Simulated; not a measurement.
## PbI2, thickness series

Base system: PbI$_{2}$ in the CdI2 type structure (space group P-3m1, No. 164).

```
CELL_PARAMETERS angstrom
      4.55930     0.00000     0.00000
     -2.27965     3.94847     0.00000
      0.00000     0.00000     6.97268
ATOMIC_POSITIONS crystal
  Pb 0.00000 0.00000 0.00000
  I  0.33333 0.66667 0.27092
  I  0.66667 0.33333 0.72908
```

Free-standing slabs (3 atom(s) a layer) normal to the stacking axis with 15 Å of vacuum; in-plane cell relaxed.

Computed with an electronic-structure code, PBE-D3(BJ), PAW, cutoff 420 eV, no SOC, earlier PAW set.

```csv
variant,shortest interatomic distance,gap character,band gap,in-plane lattice parameter a,thickness between the outermost nuclei
base,6.123 bohr,–,2.19 eV,8.616 bohr,–
1 layer,(withheld),"indirect, K–Γ (67 % along) → Γ",2.59 eV,8.605 bohr,3.81 Å
2 layers,6.126 bohr,"indirect, K–Γ (83 % along) → Γ",2.45 eV,(withheld),10.79 Å
3 layers,6.122 bohr,direct at Γ,2.34 eV,8.612 bohr,17.76 Å
4 layers,6.122 bohr,direct at Γ,2.28 eV,8.613 bohr,24.73 Å
```

What belongs in the blanks?


- 1 layer, shortest interatomic distance: 6.134 bohr
- 2 layers, in-plane lattice parameter a: 8.611 bohr

With I and Pb present, leaving out spin-orbit coupling can change the band edges. Whether these cells are dynamically stable was not tested.
